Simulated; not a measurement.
Start of a relaxation of (PbTiO3)4/(SrHfO3)4 cubic perovskite (001) superlattice on PbTiO3 (PbTiO3 and SrHfO3 held in this type, which need not be the stable form; untilted, as the cell's symmetry holds it, where a distortion can lie lower):

```yaml
crystal:
  lattice:
    - [3.96653, 0.00000, 0.00000]
    - [0.00000, 3.96653, 0.00000]
    - [0.00000, 0.00000, 32.88719]
  atoms:
    - { symbol: Pb, position: [0.00000, 0.00000, 0.00000] }
    - { symbol: O, position: [0.50000, 0.50000, 0.00000] }
    - { symbol: Ti, position: [0.50000, 0.50000, 0.06030] }
    - { symbol: O, position: [0.50000, 0.00000, 0.06030] }
    - { symbol: O, position: [0.00000, 0.50000, 0.06030] }
    - { symbol: Pb, position: [0.00000, 0.00000, 0.12061] }
    - { symbol: O, position: [0.50000, 0.50000, 0.12061] }
    - { symbol: Ti, position: [0.50000, 0.50000, 0.18092] }
    - { symbol: O, position: [0.50000, 0.00000, 0.18092] }
    - { symbol: O, position: [0.00000, 0.50000, 0.18092] }
    - { symbol: Pb, position: [0.00000, 0.00000, 0.24122] }
    - { symbol: O, position: [0.50000, 0.50000, 0.24122] }
    - { symbol: Ti, position: [0.50000, 0.50000, 0.30152] }
    - { symbol: O, position: [0.50000, 0.00000, 0.30152] }
    - { symbol: O, position: [0.00000, 0.50000, 0.30152] }
    - { symbol: Pb, position: [0.00000, 0.00000, 0.36183] }
    - { symbol: O, position: [0.50000, 0.50000, 0.36183] }
    - { symbol: Ti, position: [0.50000, 0.50000, 0.42214] }
    - { symbol: O, position: [0.50000, 0.00000, 0.42214] }
    - { symbol: O, position: [0.00000, 0.50000, 0.42214] }
    - { symbol: Sr, position: [0.00000, 0.00000, 0.48464] }
    - { symbol: O, position: [0.50000, 0.50000, 0.48464] }
    - { symbol: Hf, position: [0.50000, 0.50000, 0.54933] }
    - { symbol: O, position: [0.50000, 0.00000, 0.54933] }
    - { symbol: O, position: [0.00000, 0.50000, 0.54933] }
    - { symbol: Sr, position: [0.00000, 0.00000, 0.61403] }
    - { symbol: O, position: [0.50000, 0.50000, 0.61403] }
    - { symbol: Hf, position: [0.50000, 0.50000, 0.67872] }
    - { symbol: O, position: [0.50000, 0.00000, 0.67872] }
    - { symbol: O, position: [0.00000, 0.50000, 0.67872] }
    - { symbol: Sr, position: [0.00000, 0.00000, 0.74342] }
    - { symbol: O, position: [0.50000, 0.50000, 0.74342] }
    - { symbol: Hf, position: [0.50000, 0.50000, 0.80811] }
    - { symbol: O, position: [0.50000, 0.00000, 0.80811] }
    - { symbol: O, position: [0.00000, 0.50000, 0.80811] }
    - { symbol: Sr, position: [0.00000, 0.00000, 0.87281] }
    - { symbol: O, position: [0.50000, 0.50000, 0.87281] }
    - { symbol: Hf, position: [0.50000, 0.50000, 0.93750] }
    - { symbol: O, position: [0.50000, 0.00000, 0.93750] }
    - { symbol: O, position: [0.00000, 0.50000, 0.93750] }
```

Computed with PBE (plane waves to 420 eV, PAW). Scalar-relativistic, without spin–orbit coupling; the runs are not spin-polarised. Its k-point mesh 6×6×1, Fermi–Dirac width 0.01 eV.

Held fixed: cell quantities a, b, angles; free forces relaxed under 0.02 eV/Å.

Question: What does it relax into, and how much energy is released?

Answer: The energy falls by 1.449 eV, and the end has space group P4mm, which the start had and the run cannot lower.

```yaml
crystal:
  lattice:
    - [3.96653, 0.00000, 0.00000]
    - [0.00000, 3.96653, 0.00000]
    - [0.00000, 0.00000, 35.24037]
  atoms:
    - { symbol: Pb, position: [0.00000, 0.00000, 0.01685] }
    - { symbol: O, position: [0.50000, 0.50000, 0.00316] }
    - { symbol: Ti, position: [0.50000, 0.50000, 0.06959] }
    - { symbol: O, position: [0.50000, 0.00000, 0.06189] }
    - { symbol: O, position: [0.00000, 0.50000, 0.06189] }
    - { symbol: Pb, position: [0.00000, 0.00000, 0.13354] }
    - { symbol: O, position: [0.50000, 0.50000, 0.12053] }
    - { symbol: Ti, position: [0.50000, 0.50000, 0.18798] }
    - { symbol: O, position: [0.50000, 0.00000, 0.17966] }
    - { symbol: O, position: [0.00000, 0.50000, 0.17966] }
    - { symbol: Pb, position: [0.00000, 0.00000, 0.25153] }
    - { symbol: O, position: [0.50000, 0.50000, 0.23874] }
    - { symbol: Ti, position: [0.50000, 0.50000, 0.30610] }
    - { symbol: O, position: [0.50000, 0.00000, 0.29776] }
    - { symbol: O, position: [0.00000, 0.50000, 0.29776] }
    - { symbol: Pb, position: [0.00000, 0.00000, 0.36989] }
    - { symbol: O, position: [0.50000, 0.50000, 0.35685] }
    - { symbol: Ti, position: [0.50000, 0.50000, 0.42455] }
    - { symbol: O, position: [0.50000, 0.00000, 0.41680] }
    - { symbol: O, position: [0.00000, 0.50000, 0.41680] }
    - { symbol: Sr, position: [0.00000, 0.00000, 0.48828] }
    - { symbol: O, position: [0.50000, 0.50000, 0.47446] }
    - { symbol: Hf, position: [0.50000, 0.50000, 0.54876] }
    - { symbol: O, position: [0.50000, 0.00000, 0.53450] }
    - { symbol: O, position: [0.00000, 0.50000, 0.53450] }
    - { symbol: Sr, position: [0.00000, 0.00000, 0.62229] }
    - { symbol: O, position: [0.50000, 0.50000, 0.60422] }
    - { symbol: Hf, position: [0.50000, 0.50000, 0.68159] }
    - { symbol: O, position: [0.50000, 0.00000, 0.66765] }
    - { symbol: O, position: [0.00000, 0.50000, 0.66765] }
    - { symbol: Sr, position: [0.00000, 0.00000, 0.75507] }
    - { symbol: O, position: [0.50000, 0.50000, 0.73702] }
    - { symbol: Hf, position: [0.50000, 0.50000, 0.81439] }
    - { symbol: O, position: [0.50000, 0.00000, 0.80045] }
    - { symbol: O, position: [0.00000, 0.50000, 0.80045] }
    - { symbol: Sr, position: [0.00000, 0.00000, 0.88762] }
    - { symbol: O, position: [0.50000, 0.50000, 0.86981] }
    - { symbol: Hf, position: [0.50000, 0.50000, 0.94707] }
    - { symbol: O, position: [0.50000, 0.00000, 0.93270] }
    - { symbol: O, position: [0.00000, 0.50000, 0.93270] }
```
